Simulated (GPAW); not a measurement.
# Worked example: self-consistent single point of MgSiSb2 (I-42d, 8 atoms in the cell) in GPAW

Method of the run: PBEsol, GPAW PAW datasets PBEsol (made by gpaw-setup) (plane waves; GPAW 25.7.0).

Input as run:

```python
from ase import Atoms
from ase.units import GPa
from gpaw import GPAW

atoms = Atoms(['Mg', 'Mg', 'Si', 'Si', 'Sb', 'Sb', 'Sb', 'Sb'],
              cell=[[-3.222200, 3.222200, 5.971605],
                    [3.222200, -3.222200, 5.971605],
                    [3.222200, 3.222200, -5.971605]],
              scaled_positions=[[0.000000, 0.000000, 0.000000],
                                [0.750000, 0.250000, 0.500000],
                                [0.500000, 0.500000, 0.000000],
                                [0.250000, 0.750000, 0.500000],
                                [0.875000, 0.404920, 0.029920],
                                [0.595080, 0.625000, 0.470080],
                                [0.375000, 0.845080, 0.970080],
                                [0.154920, 0.125000, 0.529920]],
              pbc=True)

calc = GPAW(mode={'name': 'pw', 'ecut': 850},
            xc='PBEsol',
            kpts=(3, 3, 3),
            occupations={'name': 'fermi-dirac', 'width': 0.0},
            nbands=-8,
            convergence={'density': 1e-05, 'bands': -6},
            symmetry={'symmorphic': False, 'tolerance': 0.0005},
            maxiter=150)

atoms.calc = calc

energy = atoms.get_potential_energy()
print('Energy (eV):', round(energy, 6))
forces = atoms.get_forces()
print('Forces (eV/Ang):')
print(forces.round(5))
stress = atoms.get_stress()
print('Stress (GPa, Voigt):', (stress / GPa).round(4))
```

Output, abridged:

```
Input parameters:
  convergence: {bands: -6,
                density: 1e-05}
  kpts: [3 3 3]
  maxiter: 150
  mode: {ecut: 850,
         name: pw}
  nbands: -8
  occupations: {name: fermi-dirac,
                width: 0.0}
  symmetry: {symmorphic: False,
             tolerance: 0.0005}
  xc: PBEsol

species:
  Mg:
    name: Magnesium
    Z: 12.0
    valence: 10
    core: 2
    charge: 0.0
    file: Mg.PBEsol.gz

    # Using partial waves for Mg as LCAO basis

  Si:
    name: Silicon
    Z: 14.0
    valence: 4
    core: 10
    charge: 0.0
    file: Si.PBEsol.gz

    # Using partial waves for Si as LCAO basis

  Sb:
    name: Antimony
    Z: 51.0
    valence: 15
    core: 36
    charge: 0.0
    file: Sb.PBEsol.gz

    # Using partial waves for Sb as LCAO basis

Reference energy: -731437.897931  # eV

Spin-paired calculation

site-packages/gpaw/utilities/gpts.py:44: UserWarning: Initial realspace grid (56,56,54) inconsistent with symmetries.
site-packages/gpaw/utilities/gpts.py:71: UserWarning: Using symmetrized grid: (56,56,56).

  warnings.warn('Using symmetrized grid: ({},{},{}).\n'.format(*N_c))
Convergence criteria:
 Maximum [total energy] change in last 3 cyles: 0.0005 eV / valence electron
 Maximum integral of absolute [dens]ity change: 1e-05 electrons / valence electron
 Maximum integral of absolute [eigenst]ate change: 4e-08 eV^2 / valence electron
 Maximum number of scf [iter]ations: 150

Symmetries present (total): 8
Symmetries with fractional translations: 4
27 k-points: 3 x 3 x 3 Monkhorst-Pack grid
6 k-points in the irreducible part of the Brillouin zone
       k-points in crystal coordinates                weights
   0:     0.00000000    0.00000000    0.00000000          1/27
   1:     0.33333333   -0.33333333    0.00000000          4/27
   2:     0.33333333   -0.33333333    0.33333333          4/27
   3:     0.33333333    0.00000000    0.00000000          8/27
   4:     0.33333333    0.33333333   -0.33333333          2/27
   5:     0.33333333    0.33333333    0.33333333          8/27

Wave functions: Plane wave expansion
  Cutoff energy: 850.000 eV
  Number of coefficients (min, max): 13921, 14004
  Pulay-stress correction: 0.000000 eV/Ang^3 (de/decut=0.000000)

Occupation numbers: # Zero width

Eigensolver

Densities:
  Coarse grid: 56*56*56 grid
  Fine grid: 112*112*112 grid
  Total Charge: 0.000000

Density mixing:
  Method: separate
  Backend: pulay
  Linear mixing parameter: 0.05
  old densities: 5
  Damping of long wavelength oscillations: 50

Hamiltonian:
  XC and Coulomb potentials evaluated on a 112*112*112 grid
  External potential:
    NoExternalPotential

XC parameters: PBEsol with 2 nearest neighbor stencil

Number of atoms: 8
Number of atomic orbitals: 60
Number of bands in calculation: 52
Number of valence electrons: 88
Bands to converge: 46

Density initialized from atomic densities
  52 bands from LCAO basis set

Atomic positions and initial magnetic moments

Positions:
   0 Mg     0.000000    0.000000    0.000000    ( 0.0000,  0.0000,  0.0000)
   1 Mg     0.000000    3.222200    2.985803    ( 0.0000,  0.0000,  0.0000)
   2 Si     0.000000    0.000000    5.971605    ( 0.0000,  0.0000,  0.0000)
   3 Si     3.222200    0.000000    2.985803    ( 0.0000,  0.0000,  0.0000)
   4 Sb    -1.418284    1.611100    7.464506    ( 0.0000,  0.0000,  0.0000)
   5 Sb     1.611100    1.418284    4.478704    ( 0.0000,  0.0000,  0.0000)
   6 Sb     4.640484    1.611100    1.492901    ( 0.0000,  0.0000,  0.0000)
   7 Sb     1.611100    1.803916   -1.492901    ( 0.0000,  0.0000,  0.0000)

Unit cell:
           periodic     x           y           z      points  spacing
  1. axis:    yes   -3.222200    3.222200    5.971605    56     0.1013
  2. axis:    yes    3.222200   -3.222200    5.971605    56     0.1013
  3. axis:    yes    3.222200    3.222200   -5.971605    56     0.0814

  Lengths:   7.511672   7.511672   7.511672
  Angles:  129.196959 129.196959  74.693865

Effective grid spacing dv^(1/3) = 0.1122

     iter     time        total  log10-change:
                         energy   eigst   dens
iter:   1 --:--:--   -34.599628   +0.72
iter:   2 --:--:--   -34.837633   -0.01  -1.35
iter:   3 --:--:--   -34.779280   -0.71  -1.36
iter:   4 --:--:--   -34.688544   -1.03  -1.43
iter:   5 --:--:--   -34.658575   -1.96  -2.02
iter:   6 --:--:--   -34.628933   -2.11  -2.10
iter:   7 --:--:--   -34.630432c  -2.50  -2.41
iter:   8 --:--:--   -34.622620c  -3.35  -2.37
iter:   9 --:--:--   -34.623486c  -3.34  -2.89
iter:  10 --:--:--   -34.621379c  -4.06  -2.95
iter:  11 --:--:--   -34.621302c  -4.44  -3.23
iter:  12 --:--:--   -34.621306c  -5.19  -3.69
   [... 3 lines left out ...]
iter:  16 --:--:--   -34.621296c  -7.10  -3.84
iter:  17 --:--:--   -34.621292c  -6.67  -3.88
iter:  18 --:--:--   -34.621292c  -6.52  -3.97
iter:  19 --:--:--   -34.621292c  -7.37  -4.23
iter:  20 --:--:--   -34.621291c  -7.39  -4.30
iter:  21 --:--:--   -34.621291c  -8.59c -4.90
iter:  22 --:--:--   -34.621291c  -8.47c -4.93
iter:  23 --:--:--   -34.621291c  -8.67c -5.03c

Converged after 23 iterations.

Dipole moment: (-2.628337, 2.628337, 0.000000) |e|*Ang

Energy contributions relative to reference atoms: (reference = -731437.897931)

Kinetic:         -3.733212
Potential:       +1.972874
External:        +0.000000
XC:             -33.484284
Entropy (-ST):   +0.000000
Local:           +0.623332
SIC:             +0.000000
--------------------------
Free energy:    -34.621291
Extrapolated:   -34.621291

Showing only first 2 kpts
 Kpt  Band  Eigenvalues  Occupancy
  0    42      3.47519    2.00000
  0    43      3.69140    2.00000
  0    44      4.45488    0.00000
  0    45      4.65823    0.00000

  1    42      2.85722    2.00000
  1    43      3.22745    2.00000
  1    44      5.07568    0.00000
  1    45      5.13739    0.00000

Fermi level: 4.07314

Gap: 0.763 eV
Transition (v -> c):
  (s=0, k=0, n=43, [0.00, 0.00, 0.00]) -> (s=0, k=0, n=44, [0.00, 0.00, 0.00])
No difference between direct/indirect transitions
Energy (eV): -34.621291

Forces in eV/Ang:
  0 Mg    0.00000    0.00000    0.00000
  1 Mg    0.00000    0.00000    0.00000
  2 Si    0.00000    0.00000    0.00000
  3 Si    0.00000    0.00000    0.00000
  4 Sb    0.11899    0.00000    0.00000
  5 Sb    0.00000   -0.11899    0.00000
  6 Sb   -0.11899   -0.00000    0.00000
  7 Sb    0.00000    0.11899    0.00000

Stress tensor:
     0.011162     0.000000    -0.000000
     0.000000     0.011162     0.000000
    -0.000000     0.000000     0.011604
Stress (GPa, Voigt): [ 1.7884  1.7884  1.8592  0.     -0.      0.    ]
```

The run converged in 23 iterations. GPAW prints stress with tension positive.

The starting cell comes from a database of computed structures (which also holds hypothetical and non-ambient phases and stackings), without a prior relaxation at this level. Spin-orbit coupling is off.

Cost on one core of a shared machine: roughly 4 min.
